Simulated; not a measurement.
Start from HgTe in the zinc blende structure (space group F-43m, No. 216; a = 6.651 Å).

Structures relaxed with PBE (plane waves to 420 eV, PAW, no spin-orbit coupling).

Base:

Simulated powder pattern, Mo Kα, λ = 0.71073 Å (kinematic, ideal powder, no thermal factors, no anomalous dispersion; the 8 strongest lines at most, above 2 %, up to 2θ = 40°):

```tsv
2θ (°)	I/Imax (%)	hkl
10.62	100	(111)
17.39	85	(220)
20.42	58	(311)
24.68	16	(400)
26.94	27	(331)
30.35	35	(422)
32.24	21	(511)
36.86	20	(531)
```

Perturbation: a fraction x = 0.5 of the Hg sites is given to Cd, ordered in a cell of 8 atoms (starting symmetry I-42d) and fully relaxed.

Starting cell:

```
CELL_PARAMETERS angstrom
      0.00000    -6.63439     0.00000
      0.00000     0.00000    -6.63439
      6.63439     3.31719     3.31719
ATOMIC_POSITIONS crystal
  Te 0.62500 0.62500 0.75000
  Te 0.12500 0.12500 0.75000
  Te 0.37500 0.87500 0.25000
  Te 0.87500 0.37500 0.25000
  Cd 0.00000 0.00000 0.00000
  Hg 0.50000 0.50000 0.00000
  Cd 0.75000 0.25000 0.50000
  Hg 0.25000 0.75000 0.50000
```

After the change:

Simulated powder pattern, Mo Kα, λ = 0.71073 Å (kinematic, ideal powder, no thermal factors, no anomalous dispersion; the 8 strongest lines at most, above 2 %, up to 2θ = 40°):

```tsv
2θ (°)	I/Imax (%)	hkl
10.65	100	(112)
17.43	87	(204)
20.47	57	(116)
24.75	11	(400)
27.00	26	(316)
30.43	35	(228)
32.33	15	(336)
36.96	13	(516)
```

The indices refer to each structure's own conventional cell; one index is shown for lines that coincide. The slight tetragonal distortion splits the cubic (400), (511) and (531) lines into close partners that are counted apart, so the (400), (336) and (516) lines after the change carry only part of the intensity; a measured pattern would hardly resolve them. The space group is now I-42d (No. 122).

These are small ordered cells, not random alloys; other orderings at the same x differ. No phonon test of stability was made. All final runs are without spin polarisation.

The program is a quantum-chemistry and plane-wave code.
